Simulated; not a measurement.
Surface: beta-cristobalite SiO2(111) with single silanols, 2x2 cell, lowest Si atoms H-capped and held; cell 10.3 x 10.3 Å at 60°; in-plane lattice constant set by hand; about 7 Å thick over its heavy atoms, 24 atoms held. Method: PBE-D3(BJ) (plane waves to 420 eV, PAW). Sampling: 1x1x1 k points. Some slab states, those with an expected open shell, are spin-polarised and the others are not. Slab thickness, cell and mesh are as stated and are not converged limits. Energies are static: no zero-point or thermal part. Relaxed states are local minima reached from one prepared geometry each.

One CH3 a cell is brought to beta-cristobalite SiO2(111) with single silanols. Relaxed result near the molecule:

```csv
atom,x (Å),y (Å),z (Å)
O(34),6.602,0.758,7.507
O(48),10.022,-0.335,9.197
H(49),10.377,0.287,9.848
O(50),7.780,4.297,9.231
H(51),7.446,3.478,9.656
O(54),4.920,-0.265,9.191
C(a0),7.151,1.726,10.749
H(a1),7.523,2.302,11.593
H(a2),6.082,1.616,10.588
H(a3),7.831,1.101,10.174
```

Question: What is the adsorption energy against the free CH3 and the slab before, and how much of it is dispersion?

Answer: -0.26 eV (negative: bound); the D3 term gives -0.15 eV of it, the free CH3 being spin-polarised. Its closest contact to the surface is C(a0) to H(51) at 2.09 Å.

The cristobalite slab is an idealised model of a hydroxylated silica surface, not a relaxed bulk phase.
